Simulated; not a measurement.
# Unnamed-code run on InSb (R3m, 2 atoms in the cell): self-consistent single point

Computed with LDA (PW92), default PAW files made with PBE (plane waves; the unnamed code).

Input:

Unnamed-code input:
```yaml
crystal:
  lattice:
    - [0.00000000, 3.23028000, 3.23028000]
    - [3.23028000, 0.00000000, 3.23028000]
    - [3.23028000, 3.23028000, 0.00000000]
  atoms:
    - { symbol: In, position: [0.00446800, 0.00446800, 0.00446800] }
    - { symbol: Sb, position: [0.25000000, 0.25000000, 0.25000000] }
basis:
  ecutwfc: 420.0
kpoints:
  mp_grid: { grid: [7, 7, 7] }
hamiltonian:
  xc: lda
  pseudopotentials: { kind: paw }
scf:
  occupations: { method: fermi_dirac, width: 0.01 }
output:
  forces: true
  eigenvalues: true
  stress: true
```

Log, with long lists cut:

```
WARN dft: RAYON_NUM_THREADS=1 ignored (pool sized by the plan → 1); use --threads N
Pseudopotentials: kind: paw
Pseudopotential: In, paw, valence charge 13
Pseudopotential: Sb, paw, valence charge 15
Crystal: 2 atoms, lattice volume = 67.414 Å³
Basis set: ecut = 420 eV, 1363 PW (Γ)
Bands: 18, of which v1, the nominal top of the filled ones, is band 14 counted from 1 (13 counted from 0)
Symmetry: 6 space group operations
Space group: R3m (ITA 160), of the structure as read, at distance tolerance 4.1e-5 Å
k-points: 44 of 343 (time reversal used)
PAW frozen core: In, regenerated for the run's functional, and the local potential with it
PAW frozen core: Sb, regenerated for the run's functional, and the local potential with it
Initial density: superposition of atomic densities (neutral atoms: chi_scale 0, normalization atom), corrected by the library's trained network
Initial wavefunctions: pseudopotential atomic-orbital guess
Eigensolver: davidson
Functional: x = slater, c = lda
SCF iter   1: F=—  HF=-11793.146592 eV  |F-HF|=—  |Δ(HF+E_count)|=         —  Δρ=6.90e-3  dr2=2.01e-2  ethr=1.77e-3  ⟨swp⟩=6.4  Hψ=4450  notcnv=0
all-band conjugate gradients solve this SCF's bands
preconditioner: auto → Kerker (q_TF=auto, 2.357 Å⁻¹)
SCF iter   2: F=—  HF=-11793.140423 eV  |F-HF|=—  |Δ(HF+E_count)|=   6.17e-3  Δρ=3.48e-3  dr2=6.65e-3  ethr=7.19e-5  ⟨swp⟩=2.7  Hψ=1558  notcnv=0
SCF iter   3: F=—  HF=-11793.138732 eV  |F-HF|=—  |Δ(HF+E_count)|=   1.69e-3  Δρ=5.39e-4  dr2=3.80e-4  ethr=2.38e-5  ⟨swp⟩=3.2  Hψ=1591  notcnv=0
SCF iter   4: F=—  HF=-11793.138737 eV  |F-HF|=—  |Δ(HF+E_count)|=   5.47e-6  Δρ=2.65e-4  dr2=1.02e-4  ethr=1.36e-6  ⟨swp⟩=2.0  Hψ=1495  notcnv=0
SCF iter   5: F=—  HF=-11793.138731 eV  |F-HF|=—  |Δ(HF+E_count)|=   5.77e-6  Δρ=1.06e-4  dr2=1.68e-5  ethr=3.65e-7  ⟨swp⟩=2.0  Hψ=1409  notcnv=0
SCF iter   6: F=—  HF=-11793.138735 eV  |F-HF|=—  |Δ(HF+E_count)|=   3.70e-6  Δρ=3.91e-5  dr2=1.44e-6  ethr=6.00e-8  ⟨swp⟩=2.1  Hψ=941  notcnv=0
SCF iter   7: F=-11793.138735 eV  HF=-11793.138735 eV  |F-HF|=6.84e-10  |Δ(HF+E_count)|=   1.28e-7  Δρ=8.52e-6  dr2=4.72e-8  ethr=3.57e-10  ⟨swp⟩=3.9  Hψ=3484  notcnv=0
SCF 1 converged in 7 iterations: F = -11793.138735 eV  dr2 = 4.72e-8
SCF converged after 7 iterations
Free energy (F): -11793.138735 eV
Harris-Foulkes:  -11793.138735 eV  (|F-HF|=6.84e-10)
Internal energy: -11793.138654 eV  (E = F + TS)
E sigma→0 (E₀):  -11793.138695 eV
Entropy (-TS):   -0.000081 eV (-0.040 meV/atom)
Fermi energy:    7.236563 eV
--- Per-component energies (eV) ---
  E_band       = -266.063546
  E_kinetic    = 453.109154
  E_local      = -3199.357819  (includes V_loc(G=0)·N_el)
  E_nonlocal   = 737.134196
  E_hartree    = 1371.194352
  E_xc         = -351.393492
  E_vxc        = -198.461583  (∫ρ·V_xc dr)
  E_paw        = -8443.215108  (= ΣΔE_a)
  E_vpaw       = -800.884438  (= ΣTr[D̂ρ^β])
  E_aug_tail   = 0.000023  (compensation charges beyond the density's cutoff)
  E_ewald      = -2361.453319
  E_core_change = 0.843360  (= ΣΔE_core)
  E_smearing   = -0.000081  (= −TS)
  E_closure    = -0.000000  (closes the sum)
  Σ components = -11793.138735   (vs F -11793.138735, Δ=0.00e0)
--- Forces (eV/Å), atoms counted from 1 ---
  atom   1  In    -0.21083376    -0.21083376    -0.21083376
  atom   2  Sb     0.21083499     0.21083499     0.21083499
  max |Σ_I F_I| component: 1.23e-6 eV/Å
--- Stress (GPa, compression-positive) ---
       -0.159209       0.551155       0.551155
        0.551155      -0.159209       0.551155
        0.551155       0.551155      -0.159209
  P = ⅓ Tr σ = -0.1592 GPa (-1.592 kbar)
  The stress holds the Pulay correction. Without it, at fixed plane waves, as pw.x and ABINIT print it: P = -0.1852 GPa
--- Band table (eV; the first three rows and the last of 44) ---
  k-point 0: bands = ["-21.3518", "-21.3418", "-21.3418", "-21.3249", "-21.3249", "-7.3946", "-7.3771", "-7.3771", "-7.2927", "-7.2927", "-3.6786", "6.7968", "7.0506", "7.2366", "7.2366", "10.0549", "10.0549", "10.2112"]
  k-point 1: bands = ["-21.3517", "-21.3418", "-21.3417", "-21.3248", "-21.3247", "-7.3960", "-7.3814", "-7.3733", "-7.2932", "-7.2928", "-3.4931", "4.9971", "6.8121", "6.9759", "8.0250", "10.3942", "10.5188", "10.6356"]
  k-point 2: bands = ["-21.3513", "-21.3416", "-21.3415", "-21.3246", "-21.3242", "-7.4150", "-7.3753", "-7.3659", "-7.2936", "-7.2918", "-2.9886", "3.0520", "6.3737", "6.5430", "7.8184", "10.7983", "11.0347", "12.3011"]
  k-point 43: bands = ["-21.3519", "-21.3406", "-21.3403", "-21.3247", "-21.3244", "-7.4476", "-7.3524", "-7.3491", "-7.2960", "-7.2940", "-2.1356", "1.3747", "5.0248", "5.9546", "8.7348", "10.7934", "11.5267", "13.6157"]
```

The run converged in 7 iterations.

The starting cell has typed, rounded lattice constants, without a prior relaxation at this level. Its lattice was rescaled by up to half a per cent. One atom was moved a little off its site on purpose. Spin-orbit coupling is off. The unnamed code's pressure includes its estimate of the finite-basis (Pulay) stress. The run gives no clean gap (levels at the Fermi energy touch, overlap or are partly filled at this smearing), which alone does not show that the compound is a metal.
